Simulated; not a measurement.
Consider a periodic stack without vacuum, TiAl (1 0 1) on monoclinic HfO2 (1 0 0), 2 La on Hf sites of the substrate and one O taken out at each interface (film strained to the substrate, faces as cut): substrate slab Hf8La4O22, film Ti8Al8, surface cells [[0, 1], [-1, 0]] and [[2, 0], [0, 1]], film strained by -5.3 and +5.2 %, faces O/O and AlTi/AlTi as cut (like faces can put a slab off its formula). Its start:

```yaml
crystal:
  lattice:
    - [5.35245, 0.00000, 0.03928]
    - [0.00000, 5.21201, -0.05813]
    - [0.63099, 1.45879, 26.46510]
  atoms:
    - { symbol: Hf, position: [0.34938, 0.45892, 0.18153] }
    - { symbol: La, position: [0.89196, 0.40340, 0.08235] }
    - { symbol: La, position: [0.38678, 0.89901, 0.06821] }
    - { symbol: Hf, position: [0.85032, 0.85903, 0.19256] }
    - { symbol: O, position: [0.61768, 0.69558, 0.14277] }
    - { symbol: O, position: [0.33434, 0.27390, 0.11835] }
    - { symbol: O, position: [0.10788, 0.71841, 0.14317] }
    - { symbol: O, position: [0.58806, 0.15480, 0.21707] }
    - { symbol: O, position: [0.64817, 0.60704, 0.02293] }
    - { symbol: O, position: [0.15057, 0.60257, 0.02278] }
    - { symbol: O, position: [0.08700, 0.16092, 0.21731] }
    - { symbol: Hf, position: [0.14884, 0.40987, 0.37853] }
    - { symbol: Hf, position: [0.84700, 0.34834, 0.27338] }
    - { symbol: Hf, position: [0.34820, 0.93532, 0.27334] }
    - { symbol: Hf, position: [0.64647, 0.82079, 0.37910] }
    - { symbol: O, position: [0.33400, 0.70393, 0.33824] }
    - { symbol: O, position: [0.66772, 0.04777, 0.31096] }
    - { symbol: O, position: [0.16685, 0.21439, 0.31094] }
    - { symbol: O, position: [0.83234, 0.54941, 0.33726] }
    - { symbol: O, position: [0.38885, 0.10981, 0.40892] }
    - { symbol: O, position: [0.60090, 0.63925, 0.24029] }
    - { symbol: O, position: [0.10118, 0.65798, 0.24034] }
    - { symbol: O, position: [0.89644, 0.10525, 0.40927] }
    - { symbol: La, position: [0.06928, 0.28111, 0.57425] }
    - { symbol: Hf, position: [0.64774, 0.29533, 0.46730] }
    - { symbol: Hf, position: [0.13831, 0.89696, 0.46143] }
    - { symbol: La, position: [0.57962, 0.78890, 0.57762] }
    - { symbol: O, position: [0.35630, 0.10593, 0.50666] }
    - { symbol: O, position: [0.85542, 0.01417, 0.50503] }
    - { symbol: O, position: [0.71721, 0.47712, 0.52741] }
    - { symbol: O, position: [0.16150, 0.70781, 0.57077] }
    - { symbol: O, position: [0.39912, 0.60184, 0.43388] }
    - { symbol: O, position: [0.90439, 0.60410, 0.42949] }
    - { symbol: O, position: [0.71322, 0.14549, 0.61852] }
    - { symbol: Ti, position: [0.44945, 0.55152, 0.70534] }
    - { symbol: Ti, position: [0.95706, 0.55880, 0.70436] }
    - { symbol: Al, position: [0.20707, 0.05390, 0.70111] }
    - { symbol: Al, position: [0.70741, 0.06784, 0.68987] }
    - { symbol: Ti, position: [0.44397, 0.23208, 0.78671] }
    - { symbol: Ti, position: [0.93983, 0.23399, 0.78574] }
    - { symbol: Al, position: [0.19104, 0.73560, 0.79000] }
    - { symbol: Al, position: [0.69097, 0.73894, 0.78829] }
    - { symbol: Ti, position: [0.42676, 0.91327, 0.87676] }
    - { symbol: Ti, position: [0.92571, 0.91459, 0.87546] }
    - { symbol: Al, position: [0.17520, 0.41373, 0.87579] }
    - { symbol: Al, position: [0.67722, 0.41619, 0.87546] }
    - { symbol: Ti, position: [0.40963, 0.60582, 0.96535] }
    - { symbol: Ti, position: [0.90872, 0.62890, 0.96587] }
    - { symbol: Al, position: [0.16027, 0.11551, 0.95904] }
    - { symbol: Al, position: [0.66482, 0.11719, 0.95933] }
```

The start was prepared with a machine-learned potential, and the result is one local minimum, with the in-plane cell held and forces under 0.04 eV/Å; the film can end far from its bulk form.

Method: PBE (plane waves to 420 eV, PAW). No spin–orbit coupling; the runs are not spin-polarised; PBE gaps are too small against experiment. Its k-point mesh 5×5×1, Fermi–Dirac width 0.05 eV.

Question: Predict the relaxed interface.

Answer: The interface area is 27.9 Å², the period is 26.05 Å and the gaps between the outermost planes at the two interfaces is 1.28 and 1.37 Å. The La–Ti contacts across the interfaces within 1.22 times the sum of covalent radii is 12, mean 3.93 Å. The Al–La contacts across the interfaces within 1.22 times the sum of covalent radii comes out as 6, mean 3.58 Å, the O–Ti contacts across the interfaces within 1.22 times the sum of covalent radii comes out as 6, mean 2.06 Å and the Al–O contacts across the interfaces within 1.22 times the sum of covalent radii comes out as 1, mean 2.15 Å.
